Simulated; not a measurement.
Start of a relaxation of (Cu,Zn) alloy cell Cu3Zn (face-centred cubic start), prepared with a machine-learned potential:

```
CELL_PARAMETERS angstrom
      3.66522     3.66551     3.66454
      3.66523    -3.66653     3.66555
      3.66721    -3.66553    -3.66652
ATOMIC_POSITIONS crystal
  Cu 0.00391 0.74972 0.75136
  Cu 0.24838 0.00006 0.75091
  Cu 0.00403 0.50035 0.50145
  Cu 0.49833 0.25037 0.75158
  Cu 0.24641 0.74738 0.50131
  Zn 0.75293 0.49398 0.75253
  Zn 0.99709 0.24970 0.25362
  Zn 0.50328 0.00603 0.50290
  Cu 0.24815 0.50292 0.24835
  Cu 0.75158 0.24739 0.50149
  Zn 0.49688 0.75030 0.24104
  Cu 0.99878 0.99701 0.99899
  Cu 0.25168 0.25263 0.99633
  Cu 0.75117 0.99963 0.24863
  Cu 0.49560 0.49990 0.99816
  Cu 0.75181 0.75263 0.00135
```

Method: r2SCAN (plane waves to 500 eV, PAW). Scalar-relativistic, without spin–orbit coupling. Its k-point mesh 6×6×6, Fermi–Dirac width 0.05 eV.

Held fixed: nothing of the cell; free forces relaxed under 0.03 eV/Å.

Q: What does it relax into, and how much energy is released?

A: The energy falls by 0.092 eV, and the end has space group P1.

```
CELL_PARAMETERS angstrom
      3.62866     3.61589     3.61857
      3.62998    -3.62313     3.62450
      3.64184    -3.61720    -3.63043
ATOMIC_POSITIONS crystal
  Cu 0.00391 0.74948 0.75089
  Cu 0.24828 0.00123 0.74937
  Cu 0.00277 0.50135 0.50140
  Cu 0.49822 0.25055 0.75236
  Cu 0.24968 0.74885 0.50012
  Zn 0.75306 0.49436 0.75190
  Zn 0.99674 0.24937 0.25468
  Zn 0.50457 0.00574 0.50356
  Cu 0.24778 0.50231 0.24892
  Cu 0.75067 0.24928 0.50153
  Zn 0.49651 0.75063 0.23943
  Cu 0.99820 0.99759 0.99929
  Cu 0.25052 0.25092 0.99932
  Cu 0.75082 0.99858 0.24957
  Cu 0.49642 0.49883 0.99763
  Cu 0.75183 0.75093 0.00002
```
